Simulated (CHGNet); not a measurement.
# 1T (CdI2-type) PtTe2

The numbers are results of the machine-learned potential CHGNet-r²SCAN (trained on r²SCAN data), not measurements.

Cell (relaxed at this level):

PtTe₂ has the trigonal space group P-3m1 (No. 164), Pearson symbol hP3. Cell: a = 3.9844 Å, b = 3.9844 Å, c = 5.7534 Å, α = 90.00°, β = 90.00°, γ = 120.00°. Te on 2d has 3 Pt at 2.694 Å (trigonal pyramidal). Pt on 1a is coordinated by 6 Te at 2.694 Å (octahedral). (Neighbours: up to the widest gap in distance over summed covalent radii, below 1.35, at either atom; cation-cation and far metal-metal contacts left out.)

| Property | Value |
|---|---|
| lattice parameter a | 3.984 Å |
| lattice parameter c | 5.753 Å |

Measured, for comparison: lattice constant a 4.026 Å, lattice parameter c 5.221 Å (temperature not stated, not corrected to a static lattice; as tabulated in Pelayo et al. (2023), arXiv:2312.15371). Computed (rounded) less measured: lattice constant a -1.0 %, lattice parameter c +10.2 %. A static lattice is as a rule a little smaller and stiffer than an uncorrected measurement, which narrows the difference in the lattice constant a and would widen misses of the other sign.

A machine-learned potential is trained on density-functional data: it inherits that level's misses and adds fitting errors of its own.

Note: the model gives imaginary modes for this phase (in the spectrum interpolated from a supercell); the model's c/a of 1.44 is far from the 1.30 of the starting cell; this model's volume lies 8 % above that of the starting cell (a measured, published or database cell).
